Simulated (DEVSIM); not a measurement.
Device: Ni/Ta2O5/n-Si capacitor, at 300 K.

| layer (left to right) | material | thickness (nm) | Nd (cm⁻³) |
|---|---|---|---|
| 1 | Ta2O5 | 6.10 | - |
| 2 | Si | 3200 | 3.2e16 |

Metal gate on the left, work function 5.1 eV. Fixed charge at the semiconductor interface 0 cm⁻² (in units of +e); no interface traps.

Constants are typed, rounded textbook-type inputs, not results; the design itself was drawn at random and stands for no fabricated device. Values at 300 K.

```
parameter      Ta2O5       Si
-------------  -----  -------
gap (eV)         4.4    1.124
affinity (eV)    3.3     4.05
permittivity      24     11.7
Nc (cm⁻³)          -  2.86e19
Nv (cm⁻³)          -   3.1e19
```

Model (solved in DEVSIM): 1D Poisson equation in equilibrium, Boltzmann statistics, complete ionisation; no quantum confinement or tunnelling. Metal contacts follow the ideal Schottky-Mott rule: no Fermi-level pinning, no interface dipoles.

The substrate doping was swept, all else fixed.

```json
[
 {"substrate doping (cm^-3)": "1.6e15", "flat-band voltage (V)": "0.80", "minimum of the low-frequency capacitance (μF/cm²)": "0.0169", "threshold voltage (band bending 2φF) (V)": "0.18"},
 {"substrate doping (cm^-3)": "3.2e15", "flat-band voltage (V)": "0.81", "minimum of the low-frequency capacitance (μF/cm²)": "0.0234", "threshold voltage (band bending 2φF) (V)": "0.16"},
 {"substrate doping (cm^-3)": "6.4e15", "flat-band voltage (V)": "0.83", "minimum of the low-frequency capacitance (μF/cm²)": "0.0319", "threshold voltage (band bending 2φF) (V)": "0.13"},
 {"substrate doping (cm^-3)": "1.6e16", "flat-band voltage (V)": "0.86", "minimum of the low-frequency capacitance (μF/cm²)": "0.0470", "threshold voltage (band bending 2φF) (V)": "0.10"},
 {"substrate doping (cm^-3)": "3.2e16", "flat-band voltage (V)": "0.87", "minimum of the low-frequency capacitance (μF/cm²)": "[?]", "threshold voltage (band bending 2φF) (V)": "[?]"},
 {"substrate doping (cm^-3)": "6.4e16", "flat-band voltage (V)": "0.89", "minimum of the low-frequency capacitance (μF/cm²)": "0.0896", "threshold voltage (band bending 2φF) (V)": "0.05"}
]
```

Q: Fill in the missing entries.

A: 
- 3.2e16, minimum of the low-frequency capacitance (μF/cm²): 0.0646
- 3.2e16, threshold voltage (band bending 2φF) (V): 0.08
